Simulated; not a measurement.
Competing hops of N vacancy in BN (P6_3mc), charge state +1

System: N vacancy in BN (P6_3mc) (charge state +1). Computed with PBE, PAW (plane waves to 420 eV).

Cell of 128 host sites held at the relaxed PBE lattice; the Γ point alone; Fermi-Dirac width 0.01 eV, spin-restricted; finite-size errors left in. Static, classical nuclei. The host's phase is taken as given; its stability against other phases was not computed. The charge state is imposed; whether it is stable for some Fermi level was not computed. Forms of the defect that were not tried may lie lower.

Barriers: single points on a 2×2×2 k-point mesh shifted by half a step along c at the bands' geometries (they differ from the bands' own by up to 0.09 eV, and are uncertain by about as much).

| Route | Start site over the lowest site run (eV) | Hop (Å) | Forward barrier (eV) | Backward barrier (eV) | Neighbours at the start | Neighbours at the saddle | Saddle order | Forward, on the band's own sampling (eV) |
|---|---|---|---|---|---|---|---|---|
| one N atom jumps into the vacancy from a nearby N site | 0.00 | 2.52 | 6.60 | 6.60 | B at 1.53, B at 1.57, B at 1.59, B at 1.60 Å | B at 1.45, B at 1.71, B at 1.76, B at 2.05, B at 2.10; N at 2.11 Å | inconclusive | 6.67 |
| one N atom jumps into the vacancy from a nearby N site | 0.00 | 2.55 | 7.01 | 7.01 | B at 1.52, 2 B at 1.57, B at 1.61 Å | B at 1.35, B at 1.49, B at 2.05, B at 2.07 Å | first order | 7.09 |

Paths come from nudged elastic bands with a climbing image. Of the two routes, both converged, the lower has its highest point 6.60 eV above the lowest of the sites run (the hop of 2.52 Å); whether that point is a true first-order saddle point was left open by the check; other sites, such as split forms, and other routes may lie lower.
